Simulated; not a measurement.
Consider interstitial H in polar orthorhombic ZrO2 with all lengths changed by +1 %, charge state +1. All values below come from PBE, PAW (plane waves to 420 eV).

Cell of 96 host sites held at the strained lattice (strain from the relaxed PBE one, atoms relaxed); the Γ point alone; Fermi-Dirac width 0.01 eV, spin-restricted; finite-size errors left in. Static, classical nuclei. The host's phase is taken as given; its stability against other phases was not computed. The charge state is imposed; whether it is stable for some Fermi level was not computed. Sites that were not tried may lie lower.

The step: one H atom jumps by itself; the atom moves 1.37 Å along (0.20, -0.13, -0.11) of the unit cell; the moving atom starts with neighbours O at 0.98, O at 2.00 Å and ends with O at 1.00, O at 1.76, O at 2.13 Å. On the band's own sampling the forward barrier is 0.37 eV. Harmonic modes of the moving H atom alone, all others held, come from finite differences of 0.015 Å. The saddle point's order was not checked.

Question: Give the atom's modes at both geometries.

Answer: start 22.4, 26.3, 101.3 THz; saddle point 23.7i, 36.7 and 48.7 THz.

Question: What attempt frequency and zero-point change of the barrier follow from these modes alone, and what classical rate at 1000 K?

Answer: ν = (22.4 × 26.3 × 101.3) / (36.7 × 48.7) ≈ 33 THz. The zero-point energy changes the barrier by h/2 × (85.4 − 150.0) THz = -0.134 eV. The classical rate is ν exp(−0.37/0.0862) ≈ 5e11 s⁻¹. One atom's modes give a rough prefactor, not that of the whole cell.
